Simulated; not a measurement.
K3Sb: response to strain

The reference is K$_{3}$Sb (space group P6_3/mmc, No. 194; a = 6.015 Å, c = 10.677 Å). Axes: x lies along a and z along c of the hexagonal cell.

Strains are applied to the cell and any free atomic positions relax; under biaxial strain the out-of-plane vector relaxes too.

All numbers come from PBEsol (PAW, no SOC).

Notes on the quantities. pressure: mean of the normal stresses, compression positive.

```tsv
case	electron mass	ratio −ε⊥/ε∥	pressure	smallest direct gap
base	0.091 mₑ along c, 0.13 mₑ across (at Γ)	–	0.00 GPa	0.46 eV
biaxial strain −3.00 %, plane normal [001], relaxed out of plane	0.10 mₑ out of plane, 0.14 mₑ in plane (at Γ)	0.31	0.82 GPa	0.50 eV
biaxial strain −2.25 %, plane normal [001], relaxed out of plane	0.100 mₑ out of plane, 0.14 mₑ in plane (at Γ)	0.30	0.60 GPa	0.49 eV
biaxial strain −1.50 %, plane normal [001], relaxed out of plane	0.097 mₑ out of plane, 0.13 mₑ in plane (at Γ)	0.29	0.38 GPa	0.48 eV
biaxial strain −0.75 %, plane normal [001], relaxed out of plane	0.094 mₑ out of plane, 0.13 mₑ in plane (at Γ)	–	0.18 GPa	0.47 eV
```

Spin-orbit coupling, missing from the scalar runs, can matter with Sb. Effective masses come from finite differences of ±0.01 Å⁻¹. Whether these cells are dynamically stable was not tested.
